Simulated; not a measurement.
The parent structure is KNbO$_{3}$ (space group P4mm, No. 99).

```
KNbO3
1.0
    3.97498     0.00000     0.00000
    0.00000     3.97498     0.00000
    0.00000     0.00000     4.11021
Nb K O
1 1 3
Direct
  0.50000   0.50000   0.45275
  0.00000   0.00000   0.93551
  0.50000   0.50000   0.90125
  0.50000   0.00000   0.40825
  0.00000   0.50000   0.40825
```

Level of theory: r2SCAN (PAW; 500 eV plane waves; spin-orbit coupling left out), earlier PAW set.

For the base:

* **Band gap**: 2.01 eV
* **Smallest direct gap**: 2.91 eV
* **Lattice parameter a**: 3.975 Å

One thing is altered: a hydrostatic pressure of 15 GPa.

What does the calculation give for the band gap after the change?

The band gap grows by 0.116 eV to 2.12 eV.

Estimate the effect on the smallest direct gap.

The smallest direct gap drops by 0.02 eV, from 2.91 eV to 2.89 eV.

How does this affect the lattice parameter a?

The lattice parameter a shrinks by 0.072 Å (3.975 Å → 3.903 Å).

Load acts through the strain it causes; cell and atoms are relaxed under it. Stability against distortions was not tested. No other phases were tried under pressure. This is not the structure that KNbO3 has at room temperature and ambient pressure.
